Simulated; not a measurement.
Junctions of MgO and ZnO (0001), wurtzite type (MgO held in this type, which need not be the stable form), 6/6 superlattices on the lattice of GaN with an added in-plane strain; offsets are ZnO less MgO, HSE06 edges on the PBE line-up. Strains without a usable line-up are left out.

Values marked by level come from PBE (plane waves to 420 eV, PAW); HSE06 (plane waves to 420 eV, PAW). Geometries and values that name no level are of the first. Spin–orbit coupling is left out; PBE gaps are too small against experiment. HSE06 ran on meshes of its own (9×9×4); its edges and gaps are taken over the mesh and over extra points off it, mostly where PBE has its edges.

```csv
lattice,added strain (%),conduction offset (eV)
GaN,-3,-1.72
GaN,-2,-1.70
GaN,-1,-1.70
GaN,0,-1.70
GaN,1,-1.72
GaN,2,-1.74
GaN,3,-1.82
```

Does y = a + b x describe these rows, with x the second column and y the third?

Poorly. Fitted to all rows but the one at x = -2, it gives a = -1.729 and b = -0.0143 and misses them by 0.030 (root mean square), 25 % of their range.
